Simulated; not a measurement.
This concerns the formation energy of PbS (rock salt, Fm-3m) from the elements. Reaction: S (Fddd) + Pb (fcc) → PbS (rock salt). The sign is products less reactants. The value is per atom of the solid.

PbS (rock salt, Fm-3m), 2 atoms in the cell, k-point mesh 10×10×10 on the run's own vectors.
```cif
data_PbS
_chemical_formula_sum 'Pb1 S1'
_space_group_name_H-M_alt 'P 1'
_space_group_IT_number 1
_cell_length_a 4.19719
_cell_length_b 4.19719
_cell_length_c 4.19719
_cell_angle_alpha 60.000
_cell_angle_beta 60.000
_cell_angle_gamma 60.000
loop_
_space_group_symop_operation_xyz
  'x, y, z'
loop_
_atom_site_label
_atom_site_type_symbol
_atom_site_fract_x
_atom_site_fract_y
_atom_site_fract_z
_atom_site_occupancy
Pb1 Pb 0.00000 0.00000 0.00000 1
S1 S 0.50000 0.50000 0.50000 1
```

S (Fddd), 32 atoms in the cell, k-point mesh 4×4×4 on the run's own vectors. Conventional cell: a = 10.3211 Å, b = 12.6924 Å, c = 24.3750 Å, α = β = γ = 90.00°.

Pb (fcc, Fm-3m), 1 atom in the cell, k-point mesh 20×20×20 on the run's own vectors. Conventional cell: a = 4.959 Å, b = 4.959 Å, c = 4.959 Å, α = 90.00°, β = 90.00°, γ = 90.00°.

Computed with an electronic-structure code (plane waves, PAW), the program's default PAW set, cutoff 500 eV. The structures are at rest with PBE+D3(BJ); other levels are single points on them. Neutral cells; Fermi-Dirac smearing of at most 0.10 eV in the solids, energies taken to zero width. The lattices are those relaxed with PBE+D3(BJ), so at other levels the solids can be strained. Larger cells are relaxed from a start prepared with the learned potential CHGNet, on a coarser mesh till forces fall under 0.03 eV/Å, which some starts already meet. A dispersion term (D3(BJ), or D4 for r2SCAN) was computed beside these levels and is taken off wherever the name lacks it. Static lattices, no vibrational contributions. Cells are local rest points, mostly with their start's symmetry. Spin-orbit coupling is left out.

Estimate the value that r2SCAN returns for this input.

-0.67 eV/atom, for S (Fddd) + Pb (fcc) → PbS (rock salt).

The program is a code for electronic structure.
